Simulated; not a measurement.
Gap of a (8,0) carbon nanotube at several levels, all on one geometry.

Levels: PBE (plane waves to 420 eV, PAW); r2SCAN (plane waves to 500 eV, PAW); HSE06. Unmarked values and the geometry are of the first. Mesh 1×1×18. No spin polarisation. One-dimensional cell, images about 11 Å apart. An idealised model, rolled from the flat sheet. Symmetry and one short period hold its shape; lower forms weren't sought. HSE06 ran on a 1×1×4 mesh and at PBE's edge points.

```csv
level,gap (eV)
PBE,0.58
r2SCAN,0.64
HSE06,[?]
```

### Question
Fill in the missing entries.

### Answer

- HSE06, gap (eV): 1.03
